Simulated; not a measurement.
Ti: response to strain

The parent structure is Ti in the hcp (Mg type) structure (space group P6_3/mmc, No. 194; a = 2.9367 Å, c = 4.6410 Å; relaxed with 0.1 eV smearing). Axes: x lies along a and z along c of the hexagonal cell.

Strains are applied to the cell and any free atomic positions relax; under biaxial strain the out-of-plane vector relaxes too.

Computed with r2SCAN, no SOC, earlier PAW set.

Notes on the quantities. pressure: mean of the normal stresses, compression positive.

| case | pressure | shortest interatomic distance | space group |
|---|---|---|---|
| base | 0.0 GPa | 2.874 Å | P6_3/mmc (No. 194) |
| biaxial strain −4.16 %, plane normal [001], relaxed out of plane | 6.6 GPa | (withheld) | P6_3/mmc (No. 194) |
| biaxial strain −3.64 %, plane normal [001], relaxed out of plane | 5.7 GPa | 2.830 Å | P6_3/mmc (No. 194) |
| biaxial strain −2.07 %, plane normal [001], relaxed out of plane | 3.1 GPa | 2.876 Å | P6_3/mmc (No. 194) |
| biaxial strain +3.48 %, plane normal [001], relaxed out of plane | (withheld) | 2.860 Å | P6_3/mmc (No. 194) |
| biaxial strain +3.79 %, plane normal [001], relaxed out of plane | (withheld) | 2.859 Å | P6_3/mmc (No. 194) |
| biaxial strain +4.66 %, plane normal [001], relaxed out of plane | -5.6 GPa | 2.855 Å | P6_3/mmc (No. 194) |
| isotropic strain +4.84 % | -12.8 GPa | 3.013 Å | P6_3/mmc (No. 194) |
| uniaxial strain ε_yy = +0.21 % | -0.2 GPa | 2.873 Å | Cmcm (No. 63) |
| uniaxial strain ε_zz = −1.63 % | 2.0 GPa | 2.843 Å | P6_3/mmc (No. 194) |

Question: Fill in the withheld entries from the trend.

Answer: 
- biaxial strain −4.16 %, plane normal [001], relaxed out of plane, shortest interatomic distance: 2.815 Å
- biaxial strain +3.48 %, plane normal [001], relaxed out of plane, pressure: -4.4 GPa
- biaxial strain +3.79 %, plane normal [001], relaxed out of plane, pressure: -4.8 GPa

No phonon test of stability was made. All final runs are without spin polarisation.
